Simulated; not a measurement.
The starting structures come from a database of crystals and need not be the phases stable at ambient conditions.

 Where the default PAW files enter, the runs use the earlier of the program's two default sets.

**Evanescent states of RbIO3 (R3m, not sure to be the ambient phase, 5 atoms a cell, 18.5 Å³ an atom) along the normal of (001)**

These are r2SCAN (plane waves, PAW) values and carry that method's errors.

No gap correction and no spin-orbit coupling.

Energies count from the valence-band top; κ is the least over a 6×6 mesh across the current.

```tsv
E (eV)	κ (1/Å)	where
0.08	0.117	Γ
0.24	0.197	Γ
0.40	0.247	Γ
0.56	0.285	Γ
0.72	0.315	Γ
0.88	…	Γ
1.04	…	Γ
1.20	…	Γ
1.36	…	Γ
1.52	…	Γ
1.68	…	Γ
1.84	…	Γ
2.00	…	Γ
2.16	…	Γ
2.32	…	Γ
2.48	0.285	Γ
2.64	0.253	Γ
2.80	0.215	Γ
2.96	0.165	Γ
3.12	0.086	Γ
```

Problem. Complete the blanks.

Solution. 
- 0.88, κ (1/Å): 0.340
- 1.04, κ (1/Å): 0.361
- 1.20, κ (1/Å): 0.378
- 1.36, κ (1/Å): 0.393
- 1.52, κ (1/Å): 0.406
- 1.68, κ (1/Å): 0.392
- 1.84, κ (1/Å): 0.375
- 2.00, κ (1/Å): 0.357
- 2.16, κ (1/Å): 0.336
- 2.32, κ (1/Å): 0.312
